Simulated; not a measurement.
The reference is FeAs₂ (space group Pnnm, No. 58; a = 5.2436 Å, b = 5.9061 Å, c = 2.8408 Å; non-magnetic). Axes: x, y, z lie along a, b, c of the conventional cell.

Calculations: PBEsol (plane waves to 420 eV, PAW, without spin-orbit coupling).

Strains are applied to the cell and any free atomic positions relax.

One change was made to it. Results:

The band gap shrinks by 0.014 eV (0.25 eV → 0.23 eV); the energy rises by 19 meV/atom; the gap character stays indirect, R → Γ–Z (57 % along).

### Question
Which of these changes matches the shifts?
A) isotropic strain +4.97 %
B) uniaxial strain ε_yy = −0.98 %
C) isotropic strain +1.74 %
D) uniaxial strain ε_zz = +0.56 %

### Answer
C, isotropic strain +1.74 %. For comparison, the energy relative to the base in the other runs: uniaxial strain ε_yy = −0.98 % gives +1.8 meV/atom; isotropic strain +4.97 % gives +137 meV/atom; uniaxial strain ε_zz = +0.56 % gives +0.4 meV/atom.

No phonon test of stability was made. Seeded moments were not kept for the base. All final runs are without spin polarisation. A zero or small gap of FeAs2 can be the functional's error rather than a property of the material.

The program is a quantum-chemistry and plane-wave code.
